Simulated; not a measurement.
Starting structure for the (11-21) surface of trigonal Te in its 1x1 cell, outermost plane spacing 0.68 Å in the ideal cut.

```yaml
crystal:
  lattice:
    - [7.36575, 0.00000, 0.00000]
    - [3.57427, 6.44041, 0.00000]
    - [0.00000, 0.00000, 27.50000]
  atoms:
    - { symbol: Te, position: [0.52483, 0.52483, 0.29629] }
    - { symbol: Te, position: [0.01159, 0.72652, 0.31020] }
    - { symbol: Te, position: [0.57911, 0.86418, 0.33480] }
    - { symbol: Te, position: [0.08259, 0.08259, 0.37008] }
    - { symbol: Te, position: [0.56935, 0.28428, 0.38399] }
    - { symbol: Te, position: [0.13687, 0.42194, 0.40858] }
    - { symbol: Te, position: [0.64035, 0.64035, 0.44386] }
    - { symbol: Te, position: [0.12711, 0.84204, 0.45777] }
    - { symbol: Te, position: [0.69463, 0.97970, 0.48236] }
    - { symbol: Te, position: [0.19811, 0.19811, 0.51764] }
    - { symbol: Te, position: [0.68487, 0.39980, 0.53155] }
    - { symbol: Te, position: [0.25239, 0.53746, 0.55614] }
    - { symbol: Te, position: [0.75588, 0.75588, 0.59142] }
    - { symbol: Te, position: [0.24264, 0.95756, 0.60533] }
    - { symbol: Te, position: [0.81015, 0.09522, 0.62992] }
    - { symbol: Te, position: [0.31364, 0.31364, 0.66520] }
    - { symbol: Te, position: [0.80040, 0.51533, 0.67911] }
    - { symbol: Te, position: [0.36791, 0.65298, 0.70371] }
```

Computed with PBE with D3(BJ) dispersion (plane waves to 420 eV, PAW).

Set-up: 18 atoms, 11.2 Å thick at the start; mesh 6x6x1; 0.1 eV smearing; dipole correction on; all atoms relaxed; no symmetry held; no spin, no spin-orbit, no U.

Question: Which atoms move most when this structure relaxes, how far, and what energy is gained?

Answer: the energy falls by 0.54 eV. Moves over a fifth of the largest (Å, atoms counted from 1):

```tsv
atom	Δx	Δy	Δz
Te2	-0.07	-0.35	0.33
Te17	0.32	0.07	-0.13
Te8	0.05	-0.23	0.25
Te5	0.29	-0.15	-0.06
Te14	-0.04	-0.12	0.25
Te18	-0.13	0.15	-0.14
Te11	0.19	-0.05	-0.05
Te16	-0.08	0.16	0.03
Te13	-0.05	0.17	-0.01
Te15	-0.05	0.16	-0.05
Te3	-0.05	-0.02	-0.13
Te6	-0.07	-0.03	-0.09
Te7	-0.08	0.09	0.01
Te10	-0.07	0.07	-0.05
Te12	-0.04	0.05	-0.11
```

Path of the relaxation:

| step | E − E_final (eV) | largest force component (eV/Å) |
|---|---|---|
| 1 | 0.538 | 0.497 |
| 2 | 0.293 | 0.376 |
| 3 | 0.204 | 0.212 |
| 4 | 0.131 | 0.196 |
| 6 | 0.025 | 0.136 |
| 8 | 0.004 | 0.044 |
| 10 | 0.001 | 0.022 |
| 11 | 0.000 | 0.009 |
